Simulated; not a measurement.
Start from InN in the wurtzite structure (space group P6_3mc, No. 186; a = 3.5809 Å, c = 5.7882 Å).

The change: a hydrostatic pressure of 15 GPa.

Levels (PAW, earlier PAW set): PBE (420 eV, no SOC); r2SCAN (500 eV, spin-orbit coupling left out); HSE06 (420 eV, no spin-orbit coupling); PBE+SOC (420 eV, noncollinear with spin-orbit coupling).

One geometry, relaxed with PBE, under each level:

```tsv
level	band gap	electron mass	pressure
PBE	zero	–	15.0 GPa
r2SCAN	[?]	[?]	[?]
HSE06	0.94 eV	–	–
PBE+SOC	zero	–	14.9 GPa
```

Task: Give the withheld r2SCAN results.

Result: 
- r2SCAN, band gap: 0.26 eV
- r2SCAN, electron mass: 0.036 mₑ along c, 0.034 mₑ across (at Γ)
- r2SCAN, pressure: 11.2 GPa

Single points use the geometry relaxed with PBE. Their cutoffs differ, which shifts pressures a little. HSE06 was sampled on its mesh, a few special points and the semilocal edge points, so its gap is an upper bound. Differences between runs with and without spin-orbit coupling are approximate. Load acts through the strain it causes; cell and atoms are relaxed under it. Effective masses come from finite differences of ±0.01 Å⁻¹. Stability against distortions was not tested. Tetrahedral semiconductors of this kind turn to denser phases somewhere between about 1 and 50 GPa; those were not computed, so compressed cells here can lie past the real transition. The runs without spin-orbit coupling are not spin-polarised. Gaps under 0.05 eV, about the width of the smearing, are given as zero. The zero or small gap of InN can change with the level of theory.
